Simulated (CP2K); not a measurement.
CP2K run on Ba2HfO4 (I4/mmm, 7 atoms in the cell): self-consistent single point.

Level of theory: LDA (Pade form), GPW, DZVP-MOLOPT-PBE-GTH basis, GTH-PBE potentials (POTENTIAL_UZH) (CP2K).

```
CELL_PARAMETERS angstrom
      7.38885     0.00000     0.00000
      5.04606     5.39744     0.00000
     -6.21746    -2.69872     2.94198
ATOMIC_POSITIONS crystal
  Ba 0.35256 0.35256 0.00000
  Ba 0.64744 0.64744 0.00000
  Hf 0.00000 0.00000 0.00000
  O  0.50000 0.00000 0.50000
  O  0.00000 0.50000 0.50000
  O  0.15461 0.15461 0.00000
  O  0.84539 0.84539 0.00000
```

Reference input (self-consistent single point, DFT PBEsol, GPW, DZVP-MOLOPT-PBE-GTH basis, GTH-PBE potentials (POTENTIAL_UZH)): CUTOFF = 500 Ry; REL_CUTOFF = 60 Ry; KPOINTS/SCHEME = MONKHORST-PACK 6 6 6; GAMMA_CENTERED = T; XC_FUNCTIONAL = PBE:PBESOL; Ba/BASIS_SET = DZVP-MOLOPT-PBE-GTH-q10; Ba/POTENTIAL = GTH-PBE-q10; Hf/BASIS_SET = DZVP-MOLOPT-PBE-GTH-q12; Hf/POTENTIAL = GTH-PBE-q12; O/BASIS_SET = DZVP-MOLOPT-PBE-GTH-q6; O/POTENTIAL = GTH-PBE-q6; METHOD = GPW. This run's input differs from it in these lines:

```diff
@@ -39,6 +39,3 @@
     &XC
-      &XC_FUNCTIONAL
-        &PBE
-          PARAMETRIZATION PBESOL
-        &END PBE
+      &XC_FUNCTIONAL PADE
       &END XC_FUNCTIONAL
```

Output, abridged:

```
 SCF WAVEFUNCTION OPTIMIZATION

  Step     Update method      Time    Convergence         Total energy    Change
     1 NoMix/Diag. 0.30E+00      -     2.41026131      -165.3661777356 -1.65E+02
     2 Broy./Diag. 0.30E+00      -     0.14755312      -159.8164284826  5.55E+00
     3 Broy./Diag. 0.30E+00      -     0.03679850      -165.0062033891 -5.19E+00
     4 Broy./Diag. 0.30E+00      -     0.04366811      -164.6334442463  3.73E-01
     5 Broy./Diag. 0.30E+00      -     0.01194200      -164.1946490682  4.39E-01
     6 Broy./Diag. 0.30E+00      -     0.00511519      -164.3243004264 -1.30E-01
   [... 3 lines left out ...]
    10 Broy./Diag. 0.30E+00      -     0.00006226      -164.3520175672 -1.63E-03
    11 Broy./Diag. 0.30E+00      -     0.00003645      -164.3515570819  4.60E-04
    12 Broy./Diag. 0.30E+00      -     0.00000481      -164.3515909050 -3.38E-05
    13 Broy./Diag. 0.30E+00      -     0.00000052      -164.3515847869  6.12E-06
  *** SCF run converged in    13 steps ***

  Overlap energy of the core charge distribution:               0.00000001327529
  Self energy of the core charge distribution:               -342.97559937205284
  Core Hamiltonian energy:                                     82.46152512116007
  Hartree energy:                                             123.44906313292807
  Exchange-correlation energy:                                -27.28657368225535

  Total energy:                                              -164.35158478694476

                     Mulliken Population Analysis

 #  Atom  Element  Kind  Atomic population                           Net charge
       1     Ba       1          8.628057                              1.371943
       2     Ba       1          8.628057                              1.371943
   [... lines left out ...]

 STRESS| Analytical stress tensor [bar]
 STRESS|                        x                   y                   z
 STRESS|      x       -3.64119290191E+04   4.41804624156E+02  -6.72963901713E-03
 STRESS|      y        4.41804624156E+02  -3.72379555884E+04   6.06926980721E-06
 STRESS|      z       -6.72963901713E-03   6.06926980721E-06  -3.74298703803E+04
 STRESS| 1/3 Trace                                            -3.70265849959E+04
```

The run converged in 13 iterations. Against the reference run the pressure goes from -1.32 to -3.70 GPa, the largest force goes from 0.081 to 0.172 eV/Å and the gap on the mesh goes from 3.472 to 3.417 eV.

The starting cell comes from a database of computed structures (which also holds hypothetical and non-ambient phases and stackings), without a prior relaxation at this level. Spin-orbit coupling is off. Values carry the incompleteness of an atom-centred basis. The potentials were made for another functional than the one used. With a pressure of about -4 GPa the cell is away from its equilibrium volume at this level.

Cost on one core of a shared machine: roughly 4 min.
